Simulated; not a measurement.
Step 5 of the relaxation of Fe on the W site in monolayer 1H WS2, charge 0: positions (Å) and forces (eV/Å). Computed with PBE, PAW (plane waves to 420 eV). 3×3×1 Γ-centred k-points, no spin polarisation. The relaxation began from host sites, with small random moves.

```
48
Lattice="12.7496 0.0000 0.0000 -6.3748 11.0415 0.0000 0.0000 0.0000 20.0000" Properties=species:S:1:pos:R:3:forces:R:3 pbc="T T T"
Fe    -0.0096     2.0810     9.9958    0.0552    0.2678    0.0355
S      1.4156     0.9608    11.4544    0.0508    0.0156   -0.0673
S      1.4210     0.9624     8.5411    0.0243   -0.0012    0.0700
W     -1.5840     4.6283     9.9983    0.0516    0.0021   -0.0082
S     -0.0045     3.7039    11.5429    0.0180    0.0594   -0.0387
S     -0.0024     3.7067     8.4535    0.0071    0.0485    0.0253
W     -3.1937     7.3677     9.9972    0.0215    0.0091   -0.0028
S     -1.5978     6.4615    11.5716   -0.0062    0.0247    0.0071
S     -1.5968     6.4619     8.4232   -0.0068    0.0170    0.0060
W     -4.8230    10.0389     9.9989   -0.0567   -0.1587   -0.0158
S     -3.2058     9.2035    11.5844    0.0368    0.0074    0.0180
S     -3.2056     9.2044     8.4110    0.0292    0.0113   -0.0096
W      3.1488     1.8273    10.0009   -0.0464   -0.0221   -0.0044
S      4.7494     0.9169    11.5696    0.0076   -0.0042   -0.0113
S      4.7495     0.9190     8.4300    0.0033   -0.0105    0.0116
W      1.5823     4.6276     9.9995   -0.1242   -0.0051    0.0225
S      3.1643     3.6627    11.5719   -0.0058   -0.0134   -0.0160
S      3.1644     3.6619     8.4306    0.0032   -0.0079   -0.0030
W     -0.0018     7.3745     9.9985   -0.0113    0.0209   -0.0057
S      1.5922     6.4614    11.5741    0.0135    0.0152   -0.0043
S      1.5951     6.4607     8.4263   -0.0002    0.0254   -0.0090
W     -1.6200    10.1253     9.9984    0.0370   -0.0467   -0.0011
S     -0.0037     9.2173    11.5609   -0.0032   -0.0026    0.0224
S     -0.0025     9.2180     8.4359   -0.0051   -0.0060   -0.0124
W      6.3715     1.8274     9.9999   -0.0165    0.0389   -0.0005
S      7.9905     0.9172    11.5702    0.0069   -0.0229   -0.0128
S      7.9907     0.9168     8.4293    0.0004   -0.0179    0.0120
W      4.7672     4.5805    10.0005   -0.0184   -0.0158    0.0056
S      6.3744     3.6647    11.5669   -0.0085   -0.0141   -0.0115
S      6.3727     3.6645     8.4325   -0.0070   -0.0159    0.0087
W      3.1897     7.3683    10.0008   -0.0279   -0.0220    0.0047
S      4.7719     6.4144    11.5732   -0.0197   -0.0109   -0.0100
S      4.7700     6.4138     8.4279   -0.0098   -0.0093    0.0028
W      1.6130    10.1234     9.9996   -0.0339   -0.0026    0.0032
S      3.1989     9.2031    11.5864   -0.0088    0.0187    0.0214
S      3.1987     9.2023     8.4142   -0.0102    0.0139   -0.0310
W      9.5913     1.8239     9.9994    0.0321    0.0289    0.0195
S     11.3186     0.9585    11.4559   -0.0262   -0.0025   -0.0523
S     11.3143     0.9580     8.5443    0.0166   -0.0102    0.0117
W      7.9801     4.5773     9.9983    0.0027    0.0293   -0.0012
S      9.5820     3.6620    11.5689    0.0073   -0.0215   -0.0061
S      9.5830     3.6603     8.4282   -0.0057   -0.0133    0.0075
W      6.3719     7.3191     9.9994    0.0316   -0.0023   -0.0041
S      7.9756     6.4125    11.5686    0.0092   -0.0095    0.0095
S      7.9737     6.4121     8.4267    0.0131   -0.0056    0.0031
W      4.8202    10.0341     9.9992   -0.0031   -0.1200    0.0303
S      6.3759     9.1332    11.5893   -0.0185   -0.0239   -0.0346
S      6.3737     9.1339     8.4104    0.0013   -0.0313    0.0158
```

The cell's energy here lies 0.009 eV above the relaxed end, reached after 8 steps.
